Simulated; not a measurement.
**bcc Ta (0 0 1) on zinc-blende InSb (0 0 1) (film strained to the substrate, started from cuts of the bulks and a machine-learned relaxation; slabs In4Sb4 and Ta12, which can lie off the formulas)**

A periodic stack without vacuum, bcc Ta (0 0 1) on zinc-blende InSb (0 0 1) (film strained to the substrate, started from cuts of the bulks and a machine-learned relaxation; slabs In4Sb4 and Ta12, which can lie off the formulas): substrate slab In4Sb4, film Ta12, surface cells [[1, 0], [1, 1]] and [[-1, 1], [-1, -1]], film strained by 0.0 and 0.0 %, outermost planes Sb/In and Ta/Ta as cut, which need not be the usual terminations and can put a slab off its formula.

The start was prepared with a machine-learned potential, and the result is one local minimum, with the in-plane cell held and forces under 0.04 eV/Å; the InSb slab has left the zinc-blende form. It ends as four planes that each hold both In and Sb, instead of alternating planes of In and of Sb, while the Ta film stays close to bcc.

The numbers are results of PBE (plane waves to 420 eV, PAW), not measurements. Scalar-relativistic, without spin–orbit coupling; the runs are not spin-polarised. Its k-point mesh 7×7×1, Fermi–Dirac width 0.05 eV.

The interface area is 22.0 Å². The period comes out as 20.15 Å, the heights between the nearest atoms of the two slabs at the two interfaces is 1.75 and 1.76 Å and the In–Ta contacts across the interfaces within 1.22 times the sum of covalent radii is 10, mean 3.13 Å. The Sb–Ta contacts across the interfaces within 1.22 times the sum of covalent radii is 10, mean 3.01 Å.

```
CELL_PARAMETERS angstrom
      4.69395     0.00328    -0.00429
     -0.00191     4.68145     0.34222
      2.04856     3.19925    20.43678
ATOMIC_POSITIONS crystal
  In 0.49519 0.82456 0.21569
  In 0.88085 0.46214 0.07862
  In 0.64459 0.04980 0.48573
  In 0.49335 0.18726 0.35000
  Sb 0.89728 0.32009 0.22086
  Sb 0.37892 0.96990 0.07101
  Sb 0.13376 0.54104 0.49562
  Sb 0.10138 0.69203 0.34468
  Ta 0.56266 0.87833 0.65899
  Ta 0.06071 0.37740 0.65998
  Ta 0.59417 0.45386 0.58249
  Ta 0.09543 0.95428 0.58239
  Ta 0.49236 0.71268 0.82624
  Ta 0.99166 0.21339 0.82589
  Ta 0.52742 0.29792 0.73999
  Ta 0.02780 0.79826 0.73966
  Ta 0.42942 0.55691 0.98345
  Ta 0.92060 0.05738 0.98319
  Ta 0.45688 0.13368 0.90590
  Ta 0.95847 0.63343 0.90661
```
